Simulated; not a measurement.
BaFI (P4/nmm, No. 129)

Method: G0W0@PBEsol (plane waves, hard PAW, contour deformation, complete-basis limit).

Settings: largest k mesh 6×6×4 (not extrapolated in the mesh).

Cell (measured lattice):

```
BaFI
1.0
    4.65400     0.00000     0.00000
    0.00000     4.65400     0.00000
    0.00000     0.00000     7.96200
Ba I F
2 2 2
Direct
  0.50000   0.00000   0.17040
  0.00000   0.50000   0.82960
  0.50000   0.00000   0.65220
  0.00000   0.50000   0.34780
  0.00000   0.00000   0.00000
  0.50000   0.50000   0.00000
```

| Property | Result |
|---|---|
| band gap | 5.98 eV |

Note: cell and atoms aren't relaxed at this level; the gap holds a correction of +0.36 eV to the complete basis.

Spin–orbit coupling is not included.

The program is an electronic-structure code.
